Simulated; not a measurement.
Band offset of GaN/MgO (10-10) on ZnO by the potential line-up, from a (10-10) superlattice of 4 layers of GaN and 4 of MgO (both in the wurtzite type), in-plane lattice that of ZnO; the cell holds Ga8N8Mg8O8 (MgO held in this type, which need not be the stable form). The bulk edges are those of wurtzite GaN and MgO strained to the same in-plane lattice, so their gaps aren't those of the unstrained crystals. Offsets are the edge of MgO less that of GaN.

Methods: PBE (plane waves to 420 eV, PAW); HSE06 (plane waves to 420 eV, PAW). Geometries and values that name no level are of the first. Spin–orbit coupling is left out; PBE gaps are too small against experiment. Its k-point mesh 7×5×1, Fermi–Dirac width 0.01 eV. HSE06 ran on meshes of its own (6×4×4); its edges and gaps are taken over the mesh and over extra points off it, mostly where PBE has its edges.

```json
[
 {"quantity (eV)": "valence edge over the bulk's mean potential (HSE06)", "GaN": "3.211", "MgO": "0.931"},
 {"quantity (eV)": "conduction edge over the same (HSE06)", "GaN": "5.908", "MgO": "5.994"}
]
```

In the superlattice the mean electrostatic potential energy in MgO lies -0.132 eV against that in GaN (PBE).

Problem. Work out the offsets.

Solution. Valence: 0.931 − (3.211) + (-0.132) = -2.41 eV. Conduction: 5.994 − (5.908) + (-0.132) = -0.05 eV.
